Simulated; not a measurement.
Take Ga2S3 (space group P-3m1, No. 164) as the base.

```
Ga2S3
1.0
    3.53716     0.00000     0.00000
   -1.76858     3.06327     0.00000
    0.00000     0.00000     9.22644
Ga S
2 3
Cartesian
  0.00000   2.04218   1.70234
  1.76858   1.02109   7.52410
  0.00000   0.00000   0.00000
  0.00000   2.04218   6.39368
  1.76858   1.02109   2.83276
```

Cartesian axes are those of the cell as printed.

Method: Kohn–Sham DFT with the r2SCAN functional, run with PAW and 500 eV plane waves, no spin-orbit coupling.

The change: the cell is compressed by 0.77 % along x with no lateral relaxation, atoms relaxed at fixed cell.

Stress of the strained cell less that of the base (GPa, compression positive):
```
   1.13    0.00    0.00
   0.00    0.46    0.02
   0.00    0.02    0.043
```

### Question
Which relaxed-ion elastic constants does this give?

### Answer
With tension counted positive, σ_ii/ε with ε = -0.0077: C11 ≈ 150 GPa, C12 ≈ 60 GPa and C13 ≈ 5.6 GPa. The yz stress adds a small positive C14. The cell is layered and no dispersion correction was used, so C13 is the least certain of the three.

Relaxations can't break the symmetry they start with, and stability was not tested. The base is a generated model structure; Ga2S3 need not exist in this form.
